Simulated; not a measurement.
A structure of (Ti,Al)C alloy cell Al3TiC4 (rock salt start) off equilibrium:

```
CELL_PARAMETERS angstrom
      0.00000     4.32741     4.32741
      4.32048     0.00198     4.32543
      4.32048     4.32543     0.00198
ATOMIC_POSITIONS crystal
  Al 0.99998 0.99999 0.00001
  Al 0.99998 0.00000 0.50000
  Ti 0.00000 0.50000 0.00000
  Al 0.00000 0.50001 0.49999
  Al 0.50000 0.00001 0.99999
  Al 0.50000 0.00001 0.49999
  Ti 0.49999 0.50000 0.00000
  Al 0.49998 0.49999 0.50001
  C  0.25000 0.25314 0.24686
  C  0.24783 0.25216 0.75218
  C  0.25219 0.74784 0.24782
  C  0.25001 0.74685 0.75315
  C  0.75001 0.25315 0.24685
  C  0.74785 0.25218 0.75216
  C  0.75216 0.74782 0.24784
  C  0.75001 0.74684 0.75316
```

Method: r2SCAN (plane waves to 500 eV, PAW). Spin–orbit coupling is left out; the runs are not spin-polarised. Its k-point mesh 6×6×6, Fermi–Dirac width 0.05 eV.

**Question.** What forces act on the atoms (eV/Å, in the order given), and what is the pressure?

**Answer.** 
```
atom      Fx      Fy      Fz
----  ------  ------  ------
Al1    0.000   0.001   0.001
Al2    0.000   0.001   0.001
Ti3    0.000   0.000   0.000
Al4    0.000   0.001   0.000
Al5    0.000   0.001   0.000
Al6    0.000   0.000   0.000
Ti7    0.000   0.001   0.001
Al8    0.000   0.001   0.001
C9     0.000   0.327  -0.327
C10   -0.408   0.000   0.000
C11    0.408  -0.001  -0.001
C12    0.000  -0.328   0.326
C13    0.000   0.327  -0.328
C14   -0.408  -0.001  -0.001
C15    0.408   0.000   0.000
C16    0.000  -0.328   0.328
```

Pressure: -6.17 GPa.
